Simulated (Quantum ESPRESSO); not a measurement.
A user runs Quantum ESPRESSO on BaNi2P2 (I4/mmm, 5 atoms in the cell) and asks whether the run is sound. The aim is a self-consistent single point with DFT, PBEsol, plane waves, PSlibrary ultrasoft (PBE) pseudopotentials.

Input as run:

```fortran
&CONTROL
  calculation = 'scf'
  prefix = 'scf'
  outdir = './out'
  pseudo_dir = './'
  verbosity = 'high'
  tprnfor = .true.
  tstress = .true.
/
&SYSTEM
  ibrav = 0
  nat = 5
  ntyp = 3
  ecutwfc = 50
  ecutrho = 300
  occupations = 'smearing'
  smearing = 'marzari-vanderbilt'
  degauss = 0.05
  input_dft = 'pbesol'
/
&ELECTRONS
  conv_thr = 1.0d-10
/
ATOMIC_SPECIES
Ba   137.3270  Ba.pbe-spn-rrkjus_psl.1.0.0.UPF
Ni    58.6934  Ni.pbe-n-rrkjus_psl.1.0.0.UPF
P     30.9738  P.pbe-n-rrkjus_psl.1.0.0.UPF
ATOMIC_POSITIONS {crystal}
Ba    0.0000000000    0.0000000000    0.0000000000
Ni    0.7500000000    0.2500000000    0.5000000000
Ni    0.2500000000    0.7500000000    0.5000000000
P     0.6607700000    0.6607700000    0.0000000000
P     0.3392300000    0.3392300000    0.0000000000
K_POINTS {automatic}
8 8 8  0 0 0
CELL_PARAMETERS {bohr}
  -3.6939326935     3.6939326935    11.4160811833
   3.6939326935    -3.6939326935    11.4160811833
   3.6939326935     3.6939326935   -11.4160811833
```

Output (repeated stretches shortened):

```
     file Ba.pbe-spn-rrkjus_psl.1.0.0.UPF: wavefunction(s)  5S 6S renormalized
     file Ni.pbe-n-rrkjus_psl.1.0.0.UPF: wavefunction(s)  3D renormalized

     Message from routine setup:
     using ibrav=0 with symmetry is DISCOURAGED, use correct ibrav instead
     G-vector sticks info
   [... lines left out ...]

   Crystallographic axes

     site n.     atom                  positions (cryst. coord.)
         1        Ba     tau(   1) = (  0.0000000  0.0000000  0.0000000  )
         2        Ni     tau(   2) = (  0.7500000  0.2500000  0.5000000  )
         3        Ni     tau(   3) = (  0.2500000  0.7500000  0.5000000  )
         4        P      tau(   4) = (  0.6607700  0.6607700  0.0000000  )
         5        P      tau(   5) = (  0.3392300  0.3392300  0.0000000  )

     number of k points=    59  Marzari-Vanderbilt smearing, width (Ry)=  0.0500
                       cart. coord. in units 2pi/alat
        k(    1) = (   0.0000000   0.0000000   0.0000000), wk =   0.0039062
        k(    2) = (   0.2124187   0.2124187   0.0000000), wk =   0.0156250
        k(    3) = (   0.4248375   0.4248375   0.0000000), wk =   0.0156250
   [... 56 lines left out ...]

     Dense  grid:    54767 G-vectors     FFT dimensions: (  72,  72,  72)

     Smooth grid:    29783 G-vectors     FFT dimensions: (  60,  60,  60)

     Initial potential from superposition of free atoms

     starting charge      39.9826, renormalised to      40.0000
     Self-consistent Calculation

     iteration #  1     ecut=    50.00 Ry     beta= 0.70

---- Real-time Memory Report at c_bands before calling an iterative solver
           252 MiB given to the printing process from OS
           147 MiB allocation reported by mallinfo(arena+hblkhd)
------------------

     total energy              =    -290.72832168 Ry
     estimated scf accuracy    <       0.64184775 Ry

     iteration #  2     ecut=    50.00 Ry     beta= 0.70

---- Real-time Memory Report at c_bands before calling an iterative solver
   [... lines left out ...]

---- Real-time Memory Report at c_bands before calling an iterative solver
           359 MiB given to the printing process from OS
           172 MiB allocation reported by mallinfo(arena+hblkhd)
------------------

     total energy              =    -291.23596994 Ry
     estimated scf accuracy    <          3.0E-10 Ry

     iteration # 16     ecut=    50.00 Ry     beta= 0.70

---- Real-time Memory Report at c_bands before calling an iterative solver
           361 MiB given to the printing process from OS
           172 MiB allocation reported by mallinfo(arena+hblkhd)
------------------
     End of self-consistent calculation

     the Fermi energy is    10.6473 ev

!    total energy              =    -291.23596994 Ry
     estimated scf accuracy    <          2.8E-12 Ry
     smearing contrib. (-TS)   =       0.00008591 Ry
     internal energy E=F+TS    =    -291.23605586 Ry

     convergence has been achieved in  16 iterations

     Forces acting on atoms (cartesian axes, Ry/au):

     atom    1 type  1   force =    -0.00000000   -0.00000000    0.00000000
     atom    2 type  2   force =    -0.00000000   -0.00000000    0.00000000
     atom    3 type  2   force =     0.00000000    0.00000000    0.00000000
     atom    4 type  3   force =     0.00000000    0.00000000   -0.00733530
     atom    5 type  3   force =     0.00000000    0.00000000    0.00733530

     Total force =     0.010374     Total SCF correction =     0.000002

          total   stress  (Ry/bohr**3)                   (kbar)     P=      -27.13
  -0.00018634   0.00000000   0.00000000          -27.41        0.00        0.00
   0.00000000  -0.00018634   0.00000000            0.00      -27.41        0.00
   0.00000000   0.00000000  -0.00018060            0.00        0.00      -26.57

   JOB DONE.
```

**Question.** Can these results be used? Check the input.

**Answer.** The results are close to the sound ones and would serve for rough work. The doubtful point is an energy in the wrong unit. A bare number is read in the key's own unit, and eV, Ry (13.6 eV) and Ha (27.2 eV) lie far apart, so the setting ends up far from the one that was meant. The run converged in 16 iterations without an error; against the sound input the free energy rises by 1.4 meV/atom, the pressure stays near -2.71 GPa while the zz stress (positive for compression) goes from -3.03 to -2.66 GPa and the largest force goes from 0.161 to 0.189 eV/Å.

An input that runs soundly differs in these lines (not the only fix; some lines may just follow from the change or write a value another way):
```diff
-  degauss = 0.05
+  degauss = 0.0036749
```

With that input, the run converged in 16 iterations: free energy E − TS -3962.4742 eV; Fermi level (on the code's own zero) 10.64 eV; pressure -2.68 GPa; largest force (vector length) 0.161 eV/Å (DFT, PBEsol, plane waves, PSlibrary ultrasoft (PBE) pseudopotentials).

On the sound input: the starting cell comes from a database of computed structures (which also holds hypothetical and non-ambient phases and stackings), without a prior relaxation at this level. Spin polarisation is off, so a magnetic state, if there is one, cannot be reached.
